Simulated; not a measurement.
Base system: MoSi2 (space group I4/mmm, No. 139; relaxed with 0.1 eV smearing).

```
MoSi2
1.0
   -1.60843     1.60843     3.93738
    1.60843    -1.60843     3.93738
    1.60843     1.60843    -3.93738
Mo Si
1 2
Cartesian
  0.00000   0.00000   0.00000
  0.00000   0.00000   2.63863
  0.00000   0.00000   5.23613
```

Cartesian axes are those of the cell as printed.

Calculations: Kohn–Sham DFT with the PBE functional, run with PAW and 420 eV plane waves, without spin-orbit coupling, earlier PAW set.

Before the change:

```
Quantity                          Value
-----------------------------  --------
Shortest interatomic distance  259.8 pm
```

The change: uniaxial strain ε_xx = +1.91 %, all other strain components held at zero; the atoms relax in the strained cell.

Problem. What happens to the stress, energy relative to the base and shortest interatomic distance?

Solution. The stress (xx, yy, zz, yz, xz, xy; compression positive) comes out as (-7.1, -2.0, -1.6, 0.0, 0.0, 0.0) GPa; the energy goes up by 5.8 meV/atom; the shortest interatomic distance shrinks by 0.4 pm (259.8 pm → 259.4 pm).

Stability against distortions was not tested. All final runs are without spin polarisation.
